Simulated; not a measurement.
## Carrier properties of AlP under load (space group I-4m2)

Given:

```
CELL_PARAMETERS angstrom
      0.00000     2.87333     2.37624
      2.87333     0.00000     2.37624
      2.87333     2.87333     0.00000
ATOMIC_POSITIONS crystal
  Al 0.00000 0.00000 0.00000
  P  0.25000 0.25000 0.25000
```

These are PBE with spin-orbit coupling, rigid bands (plane waves, PAW) values and carry that method's errors. Condition of this run: uniaxial stress along [001] of 7 GPa (compression positive) (the target of the relaxation). Geometry: cell and atoms relaxed with PBEsol, then loaded as said.

```yaml
band_gap: 0.53 eV
electron conductivity mass (300 K, dilute): 0.33 (x), 0.33 (y), 1.88 (z) mₑ
hole conductivity mass (300 K, dilute): 0.58 (x), 0.58 (y), 0.27 (z) mₑ
effective density of states N_c (300 K): 1.7e19 cm⁻³
effective density of states N_v (300 K): 6.9e18 cm⁻³
density_of_states_mass_electrons: 0.77 mₑ
density_of_states_mass_holes: 0.42 mₑ
Seebeck coefficient, n-type 1e19 cm⁻³, 300 K: -252 μV/K
best n-type power factor at 300 K for τ = 10 fs (best axis; densities from 1e16 to 1e21 cm⁻³ tried, whether or not they can be reached): 6.4 μW/(cm·K²) at 3e19 cm⁻³
Seebeck coefficient, p-type 1e19 cm⁻³, 300 K: 196 μV/K
```

Rigid bands; masses and Seebeck coefficients take one relaxation time τ for all states and one kind of carrier; polarons and phonon drag are left out. Geometry: cell and atoms relaxed with PBEsol.
